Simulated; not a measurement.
Structures of equal composition on the (111) surface of fcc Rh: a pseudomorphic layer of Cr in the host's stacking; a pseudomorphic layer of Cr in the other hollow. The slabs share one bottom face, and each structure is named by its start. These are constructed structures in small cells; real faces may alloy, dewet or reconstruct in larger ones, and not all known structures of the face are among them. Slabs of about 11 Å, Fermi-Dirac smearing of 0.1 eV. Bottom of the slabs: a bare face, its two planes held. Relaxed from the named starts with such symmetry as they have, on meshes of like density; energies extrapolated to zero smearing; spin only where a row says so; no spin-orbit coupling, no U. Brackets mark spin-polarised runs; both lost their starting moments and ended non-magnetic. The 1x1 cell holds one Cr atom, so antiferromagnetic order within the Cr layer was not tried; it could lie lower and change the ranking.

Level of theory: PBE (plane waves to 420 eV, PAW).

Task: Rank these by energy per 1x1 cell (lowest first), as PBE gives it for non-magnetic layers.

Result: a pseudomorphic layer of Cr in the other hollow (0.000 eV [spin start, ended non-magnetic]), a pseudomorphic layer of Cr in the host's stacking (0.069 eV [spin start, ended non-magnetic])
